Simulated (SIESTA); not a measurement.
SIESTA run on LiMg (C2/m, 6 atoms in the cell): relaxation of cell and atoms.

Method: GGA PBEsol, numerical atomic orbitals TZP, PseudoDojo PBEsol standard norm-conserving potentials (rewritten from UPF to PSML) (SIESTA 5.4.2).

```yaml
crystal:
  lattice:
    - [5.40474, -1.66986, 0.00000]
    - [5.40474, 1.66986, 0.00000]
    - [-2.31976, 0.00000, 6.77019]
  atoms:
    - { symbol: Li, position: [0.84248, 0.84248, 0.15090] }
    - { symbol: Li, position: [0.15752, 0.15752, 0.84910] }
    - { symbol: Li, position: [0.50000, 0.50000, 0.00000] }
    - { symbol: Mg, position: [0.82558, 0.82558, 0.68682] }
    - { symbol: Mg, position: [0.17442, 0.17442, 0.31318] }
    - { symbol: Mg, position: [0.50000, 0.50000, 0.50000] }
```

Reference input (self-consistent single point, DFT, GGA PBEsol, numerical atomic orbitals TZP, PseudoDojo PBEsol standard norm-conserving potentials (rewritten from UPF to PSML)): XC.functional = GGA; XC.authors = PBEsol; potentials = PseudoDojo PBEsol standard; PAO.BasisSize = TZP; PAO.EnergyShift = 0.01 Ry; MeshCutoff = 350 Ry; kgrid.MonkhorstPack = 8 8 4; OccupationFunction = FD; ElectronicTemperature = 1160.45 K; PAO.Polarization.NonPerturbative = true; MaxSCFIterations = 150; SCF.Mixer.Method = Pulay. This run's input differs from it in these lines:

```diff
@@ -31,3 +31,3 @@
 PAO.Polarization.NonPerturbative true
-MeshCutoff                   350 Ry
+MeshCutoff                   210 Ry
 %block kgrid.MonkhorstPack
@@ -46,2 +46,7 @@
 Diag.ParallelOverK           true
+MD.TypeOfRun                 CG
+MD.Steps                     40
+MD.MaxForceTol               0.02 eV/Ang
+MD.VariableCell              true
+MD.MaxStressTol              0.05 GPa
 WriteForces                  true
```

Output, abridged:

```
        iscf     Eharris(eV)        E_KS(eV)     FreeEng(eV)     dDmax    Ef(eV) dHmax(eV)
   scf:    1    -5391.699606    -5417.608052    -5417.682613  1.609049 -4.816748  9.091882
   scf:    2    -5423.292266    -5420.770771    -5420.855977  0.093730 -4.803783  6.207952
   scf:    3    -5422.790487    -5422.421139    -5422.501743  0.159817 -4.776573  2.566749
   scf:    4    -5422.530444    -5422.491366    -5422.570046  0.068075 -4.807442  0.615609
   scf:    5    -5422.499567    -5422.497134    -5422.576519  0.015971 -4.814067  0.498254
   [... 4 lines left out ...]
   scf:   10    -5422.502301    -5422.502305    -5422.582549  0.000054 -4.822567  0.000548
   scf:   11    -5422.502307    -5422.502306    -5422.582549  0.000010 -4.822608  0.000568
   scf:   12    -5422.502310    -5422.502308    -5422.582549  0.000048 -4.822712  0.000293
   scf:   13    -5422.502308    -5422.502308    -5422.582549  0.000008 -4.822744  0.000027
SCF Convergence by DM+H criterion
max |DM_out - DM_in|         :     0.0000077876
max |H_out - H_in|      (eV) :     0.0000265268
SCF cycle converged after 13 iterations

Using DM_out to compute the final energy and forces

siesta: E_KS(eV) =            -5422.5023

siesta: E_KS - E_eggbox =     -5422.5023

siesta: Atomic forces (eV/Ang):
     1    0.021163   -0.000000    0.020353
     2   -0.021163    0.000000   -0.020353
     3    0.000000    0.000000    0.000000
     4   -0.060109   -0.000000   -0.032819
     5    0.060109   -0.000000    0.032819
     6    0.000000   -0.000000   -0.000000
   Tot    0.000000   -0.000000    0.000000
   Max    0.060109
   Res    0.024838    sqrt( Sum f_i^2 / 3N )
   Max    0.060109    constrained

   [... lines left out ...]
siesta: Pressure (static):          3.29882810  kBar
siesta: Pressure (total):          3.29882810  kBar
No target stress found, assuming hydrostatic MD.TargetPressure.
Target stress (kBar)
outcell: Cell volume (Ang**3)        :    123.5282
        iscf     Eharris(eV)        E_KS(eV)     FreeEng(eV)     dDmax    Ef(eV) dHmax(eV)
siesta: Pressure (static):          0.16555402  kBar
siesta: Pressure (total):          0.16555402  kBar
outcell: Cell volume (Ang**3)        :    123.5282
siesta: FreeEng =     -5422.591485
   [... lines left out ...]
siesta:    -0.000244    0.000000    0.000125
siesta:     0.000000   -0.000016   -0.000000
siesta:     0.000125   -0.000000   -0.000050

siesta: Cell volume =        123.528243 Ang**3

siesta: Pressure (static):
siesta:                Solid            Molecule  Units
siesta:           0.00000113          0.00000293  Ry/Bohr**3
siesta:           0.00010333          0.00026869  eV/Ang**3
siesta:           0.16555402          0.43048549  kBar
```

The run converged. 

Summary of the result:
- Free energy E − TS: -5422.5915 eV
- Fermi level (on the code's own zero): -4.81 eV
- Pressure: 0.02 GPa
- Largest force (vector length): 0.007 eV/Å
- Final cell: a = b = 5.7242 Å, c = 7.0393 Å, α = β = 107.84°, γ = 34.43°
- Final volume per atom: 20.59 Å³
- Relaxation steps: 17

The starting cell comes from a database of computed structures (which also holds hypothetical and non-ambient phases and stackings), without a prior relaxation at this level. Values carry the incompleteness of an atom-centred basis.

Cost on one core of a shared machine: roughly 9 min.
